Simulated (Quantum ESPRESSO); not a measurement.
The steps of a band-structure calculation for LiTaO₃ (R3c, 10 atoms in the cell) with Quantum ESPRESSO.

Level of theory: PBE, GBRV 1.5 ultrasoft (PBE) pseudopotentials (plane waves; Quantum ESPRESSO).

Step 1 (scf):

```fortran
&CONTROL
    calculation = 'scf'
    prefix = 'LiTaO3'
    outdir = './out'
    pseudo_dir = './'
    verbosity = 'high'
    tprnfor = .true.
    tstress = .true.
/
&SYSTEM
    ibrav = 0
    nat = 10
    ntyp = 3
    ecutwfc = 40
    ecutrho = 320
    occupations = 'fixed'
    nbnd = 38
/
&ELECTRONS
    conv_thr = 1.0e-11
    mixing_beta = 0.3
/
ATOMIC_SPECIES
Li     6.9400  li_pbe_v1.4.uspp.F.UPF
Ta   180.9479  ta_pbe_v1.uspp.F.UPF
O     15.9990  o_pbe_v1.2.uspp.F.UPF
ATOMIC_POSITIONS {angstrom}
Li    0.00000000    0.00000000    9.84085683
Li    0.00000000    0.00000000    2.97622833
Ta    0.00000000    0.00000000    0.00745499
Ta    0.00000000    0.00000000    6.87208349
O     0.99440698    1.31760389    5.92412863
O    -1.63828194    0.20237976    5.92412863
O     0.64387495   -1.51998366    5.92412863
O    -0.64387495    1.42543570    8.21233813
O     1.55640100   -0.15510578    8.21233813
O    -0.91252605   -1.27032991    8.21233813
K_POINTS {automatic}
3 3 3  0 0 0
CELL_PARAMETERS {angstrom}
   2.55080798     1.47270968     4.57641900
  -2.55080798     1.47270968     4.57641900
   0.00000000    -2.94541935     4.57641900
```

Step 2 (bands):

```fortran
&CONTROL
    calculation = 'bands'
    prefix = 'LiTaO3'
    outdir = './out'
    pseudo_dir = './'
    verbosity = 'high'
/
&SYSTEM
    ibrav = 0
    nat = 10
    ntyp = 3
    ecutwfc = 40
    ecutrho = 320
    occupations = 'fixed'
    nbnd = 45
/
&ELECTRONS
    conv_thr = 1.0e-11
    startingwfc = 'random'
    diago_thr_init = 1.0d-6
    diagonalization = 'cg'
/
ATOMIC_SPECIES
Li     6.9400  li_pbe_v1.4.uspp.F.UPF
Ta   180.9479  ta_pbe_v1.uspp.F.UPF
O     15.9990  o_pbe_v1.2.uspp.F.UPF
ATOMIC_POSITIONS {angstrom}
Li    0.00000000    0.00000000    9.84085683
Li    0.00000000    0.00000000    2.97622833
Ta    0.00000000    0.00000000    0.00745499
Ta    0.00000000    0.00000000    6.87208349
O     0.99440698    1.31760389    5.92412863
O    -1.63828194    0.20237976    5.92412863
O     0.64387495   -1.51998366    5.92412863
O    -0.64387495    1.42543570    8.21233813
O     1.55640100   -0.15510578    8.21233813
O    -0.91252605   -1.27032991    8.21233813
K_POINTS {crystal_b}
13
  0.00000000   0.00000000   0.00000000   7  ! G
  0.50000000   0.00000000   0.00000000   6  ! L
  0.50000000   0.23570519  -0.23570519   1  ! B1
  0.76429481   0.50000000   0.23570519   7  ! B
  0.50000000   0.50000000   0.50000000   7  ! Z
  0.00000000   0.00000000   0.00000000   9  ! G
  0.36785259   0.00000000  -0.36785259   1  ! X
  0.63214741   0.36785259   0.00000000   3  ! Q
  0.50000000   0.50000000   0.00000000   3  ! F
  0.63214741   0.63214741   0.23570519   6  ! P1
  0.50000000   0.50000000   0.50000000   1  ! Z
  0.50000000   0.00000000   0.00000000   5  ! L
  0.76429481   0.36785259   0.36785259   1  ! P
CELL_PARAMETERS {angstrom}
   2.55080798     1.47270968     4.57641900
  -2.55080798     1.47270968     4.57641900
   0.00000000    -2.94541935     4.57641900
```

Step 3 (bands.x):

```fortran
&BANDS
    prefix = 'LiTaO3'
    outdir = './out'
    filband = 'bands.dat'
    lsym = .false.
/
```

Output of bands (abridged):

```
     Atomic positions and unit cell read from directory:
     ./out/LiTaO3.save/

     Message from routine setup:
     using ibrav=0 with symmetry is DISCOURAGED, use correct ibrav instead
     G-vector sticks info
     --------------------
     sticks:   dense  smooth     PW     G-vecs:    dense   smooth      PW
     Sum        2241    1119    325                67363    23837    3769

     bravais-lattice index     =            0
   [... lines left out ...]
     unit-cell volume          =     696.0950 (a.u.)^3
   [... lines left out ...]

     The potential is recalculated from file :
     ./out/LiTaO3.save/charge-density

     negative rho (up, down):  1.966E-01 0.000E+00

     Band Structure Calculation
     CG style diagonalization

     ethr =  1.00E-06,  avg # of iterations = 41.9

     End of band structure calculation

          k = 0.0000 0.0000 0.0000 (  2957 PWs)   bands (ev):

   -58.8894 -58.8847 -34.5425 -34.5393 -25.5774 -25.5774 -25.5471 -25.4539
   -25.4539 -25.4000  -9.4800  -8.5649  -8.5649  -7.5388  -7.3639  -7.3639
     3.1893   3.2340   3.2340   3.5901   3.5901   3.9182   5.6468   5.6467
     5.8073   6.5954   7.1528   7.2999   7.2999   7.4615   7.4615   7.6002
     7.9405   7.9405  11.9497  11.9497  12.2946  13.9865  13.9865  14.5689
    15.2082  17.2023  17.2024  18.5531  19.6664

          k = 0.0762 0.0440 0.0283 (  2972 PWs)   bands (ev):

   -58.8894 -58.8847 -34.5425 -34.5393 -25.5762 -25.5760 -25.5453 -25.4558
   -25.4556 -25.4019  -9.4570  -8.5532  -8.5524  -7.5549  -7.3907  -7.3823
     3.1804   3.2574   3.2899   3.6060   3.6279   3.9531   5.5843   5.6302
     5.7693   6.5866   7.1454   7.2517   7.2687   7.4093   7.5105   7.6336
     7.9067   7.9137  11.9715  11.9860  12.3147  13.9962  14.0143  14.5239
    15.2854  17.1677  17.2001  18.6154  19.6405

   [... 55 blocks of this kind left out ...]
```

Output of bands.x (abridged):

```
     Reading xml data from directory:

     ./out/LiTaO3.save/

     G-vector sticks info
     --------------------
     sticks:   dense  smooth     PW     G-vecs:    dense   smooth      PW
     Sum        2241    1119    325                67363    23837    3769

     negative rho (up, down):  1.966E-01 0.000E+00
     Reading collected, re-writing distributed wavefunctions
     high-symmetry point:  0.0000 0.0000 0.0000   x coordinate   0.0000
     high-symmetry point:  0.5334 0.3080 0.1982   x coordinate   0.6470
     high-symmetry point:  0.2819 0.7435 0.1982   x coordinate   1.1499
     high-symmetry point:  0.2819 0.4883 0.5946   x coordinate   1.1499
     high-symmetry point:  0.0000 0.0000 0.5946   x coordinate   1.7138
     high-symmetry point:  0.0000 0.0000 0.0000   x coordinate   2.3084
   [... 2 lines left out ...]
     high-symmetry point:  0.0000 0.6159 0.3964   x coordinate   3.7916
     high-symmetry point:  0.0000 0.4883 0.5946   x coordinate   4.0273
     high-symmetry point:  0.0000 0.0000 0.5946   x coordinate   4.5157
     high-symmetry point:  0.5334 0.3080 0.1982   x coordinate   4.5157
     high-symmetry point:  0.4229 0.2442 0.5946   x coordinate   4.9321

     Plottable bands (eV) written to file bands.dat.gnu
     Bands written to file bands.dat

   JOB DONE.
```

The gap along the path is 3.99 eV.

The starting cell comes from a database of computed structures (which also holds hypothetical and non-ambient phases and stackings), without a prior relaxation at this level. Its lattice was rescaled by a random factor within 2.5 % of one. Spin-orbit coupling is off.
